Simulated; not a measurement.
Base system: NaF in the rock salt structure (space group Fm-3m, No. 225; a = 4.7012 Å). Axes: x, y, z lie along the cube axes.

Calculations: PBE, PAW, 420 eV (spin-orbit coupling left out).

Modification: the cell is stretched by 0.50 % along z with no lateral relaxation; the atoms relax in the strained cell.

**Question.** Predict the stress tensor and what it implies for the stiffness.

**Answer.** Stress of the strained cell less that of the base (GPa, compression positive):
```
  -0.11    0.00    0.00
   0.00   -0.11    0.00
   0.00    0.00   -0.44
```

Then −Δσ_ii/ε with ε = 0.0050 gives relaxed-ion elastic constants: C33 ≈ 87 GPa.

Whether these cells are dynamically stable was not tested.
